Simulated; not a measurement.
```xyz
32
Lattice="3.8690 0.0000 0.0000 0.0000 5.4673 0.0000 0.0000 0.0000 31.1766" Properties=species:S:1:pos:R:3 pbc="T T T"
Si     0.0000    -0.1243    -0.0063
Si     1.9345     1.2327     0.0122
Si     1.9345     2.5661     1.9602
Si     0.0000     3.9290     1.8990
Si     0.0000    -0.1676     3.8314
Si     1.9345     1.1953     3.8926
Si     1.9345     2.6094     5.7980
Si     0.0000     3.9664     5.7794
Ga     0.0000    -0.0190     7.6955
P      1.9345     1.3913     7.7380
Ga     1.9345     2.7970     9.6838
P      0.0000     4.1691     9.7032
Ga     0.0000     0.0536    11.6545
P      1.9345     1.4278    11.6363
Ga     1.9345     2.7879    13.5941
P      0.0000     4.1617    13.6053
Ga     0.0000     0.0539    15.5572
P      1.9345     1.4280    15.5497
Ga     1.9345     2.7876    17.5044
P      0.0000     4.1616    17.5101
Ga     0.0000     0.0540    19.4638
P      1.9345     1.4279    19.4581
Ga     1.9345     2.7876    21.4110
P      0.0000     4.1617    21.4185
Ga     0.0000     0.0542    23.3741
P      1.9345     1.4280    23.3629
Ga     1.9345     2.7873    25.3137
P      0.0000     4.1615    25.3319
Ga     0.0000     0.0633    27.2844
P      1.9345     1.4354    27.2650
Ga     1.9345     2.7147    29.2727
P      0.0000     4.1250    29.2302
```

Levels used, each named beside its values: PBE (plane waves to 420 eV, PAW); HSE06 (plane waves to 420 eV, PAW). Geometries and values that name no level are of the first. Scalar-relativistic, without spin–orbit coupling; PBE gaps are too small against experiment. Its k-point mesh 6×5×1, Fermi–Dirac width 0.01 eV. HSE06 ran on meshes of its own (5×4×5); its edges and gaps are taken over the mesh and over extra points off it, mostly where PBE has its edges.

**Question.** This cell holds two materials in layers. Name them, and give its gap and band alignment.

**Answer.** A (110) superlattice of 4 layers of Si and 12 of GaP (both in the zinc blende type), in-plane lattice that of Si; the cell holds Si8Ga12P12. Offsets are the edge of GaP less that of Si.
- strain of bulk GaP held on this lattice, in plane and along the normal: -0.63 and -0.70 %, then +0.36 %
- PBE gap of the superlattice over the mesh and listed points off it: 0.98 eV
- valence offset, GaP less Si (PBE): -0.28 eV
- conduction offset, GaP less Si (PBE): +0.65 eV
- alignment (PBE): type I (straddling)
- valence offset, GaP less Si (HSE06 edges on the PBE line-up): -0.38 eV
- conduction offset, GaP less Si (HSE06 edges on the PBE line-up): +0.72 eV
- alignment (HSE06 edges on the PBE line-up): type I (straddling)
